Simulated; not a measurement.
The structure below was relaxed with PBE (PAW; 420 eV plane waves; no spin-orbit coupling), earlier PAW set, at pressure −2 GPa.

```yaml
crystal:
  lattice:
    - [-3.33611, 3.33611, 3.01340]
    - [3.33611, -3.33611, 3.01340]
    - [3.33611, 3.33611, -3.01340]
  atoms:
    - { symbol: O, position: [0.13495, 0.31875, 0.81620] }
    - { symbol: O, position: [0.61505, 0.93125, 0.68380] }
    - { symbol: O, position: [0.24745, 0.93125, 0.31620] }
    - { symbol: O, position: [0.50255, 0.31875, 0.18380] }
    - { symbol: O, position: [0.68125, 0.86505, 0.18380] }
    - { symbol: O, position: [0.06875, 0.75255, 0.68380] }
    - { symbol: O, position: [0.06875, 0.38495, 0.31620] }
    - { symbol: O, position: [0.68125, 0.49745, 0.81620] }
    - { symbol: Si, position: [0.50000, 0.50000, 0.00000] }
    - { symbol: Si, position: [0.25000, 0.75000, 0.50000] }
    - { symbol: Hf, position: [0.75000, 0.25000, 0.50000] }
    - { symbol: Hf, position: [0.00000, 0.00000, 0.00000] }
```

Find the space group and the Wyckoff positions.

Space group I4₁/amd, origin choice 1 (No. 141); a = b = 6.672 Å, c = 6.027 Å, α = β = γ = 90.00°

| atom | site | symmetry | x | y | z |
|---|---|---|---|---|---|
| O | 16h | .m. | 0.3162 | 0.0000 | 0.0688 |
| Si | 4b | -4m2 | 0.0000 | 0.0000 | 0.5000 |
| Hf | 4a | -4m2 | 0.0000 | 0.0000 | 0.0000 |

Describe the coordination.

The crystal has 24 atoms in its conventional cell. Conventional cell: a = b = 6.672 Å, c = 6.027 Å, α = β = γ = 90.00°. O sees 1 Si at 1.642 Å and 1 Hf at 2.150 Å and 1 Hf at 2.279 Å. Si is coordinated by 4 O at 1.642 Å (tetrahedral). Hf is coordinated by 4 O at 2.150 Å and 4 O at 2.279 Å. (Neighbours: up to the widest gap in distance over summed covalent radii, below 1.35, at either atom; cation-cation and far metal-metal contacts left out.)

Spin-orbit coupling, missing from the scalar runs, can matter with Hf. Load acts through the strain it causes; cell and atoms are relaxed under it. No phonon test of stability was made. The cell was made from HfSiO4 (space group I4_1/amd, No. 141) by this change: pressure −2 GPa.
